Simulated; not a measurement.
Take BeCo in the CsCl type structure (space group Pm-3m, No. 221; a = 2.567 Å; ferromagnetic; relaxed with 0.1 eV smearing) as the base. Axes: x, y, z lie along the cube axes.

The values are results of DFT with PBEsol, PAW potentials and a 420 eV plane-wave cutoff, without spin-orbit coupling, not measurements.

Strains are applied to the cell and any free atomic positions relax; under biaxial strain the out-of-plane vector relaxes too.

One change was made to it. Results:

The pressure goes from zero to -11.9 GPa; the largest site moment grows by 0.09 μB to 0.40 μB; the magnetic state stays ferromagnetic.

Question: Which of these changes matches the shifts?
(A) strain tensor (xx, yy, zz, yz, xz, xy) = (−1.09, +0.25, +1.11, −1.20, −0.73, −0.83) %
(B) isotropic strain +0.67 %
(C) strain tensor (xx, yy, zz, yz, xz, xy) = (−0.59, −1.08, −1.00, −0.75, −1.10, +1.02) %
(D) isotropic strain +2.17 %
(E) biaxial strain −0.88 %, plane normal [001], relaxed out of plane

Answer: D, isotropic strain +2.17 %. For comparison, the pressure in the other runs: strain tensor (xx, yy, zz, yz, xz, xy) = (−0.59, −1.08, −1.00, −0.75, −1.10, +1.02) % gives 6.2 GPa; biaxial strain −0.88 %, plane normal [001], relaxed out of plane gives 2.1 GPa; isotropic strain +0.67 % gives -4.1 GPa; strain tensor (xx, yy, zz, yz, xz, xy) = (−1.09, +0.25, +1.11, −1.20, −0.73, −0.83) % gives -0.3 GPa.

The magnetic state is the one reached from the starting moments; the real material's order can differ, and small cells can't hold many antiferromagnetic ones. No phonon test of stability was made.
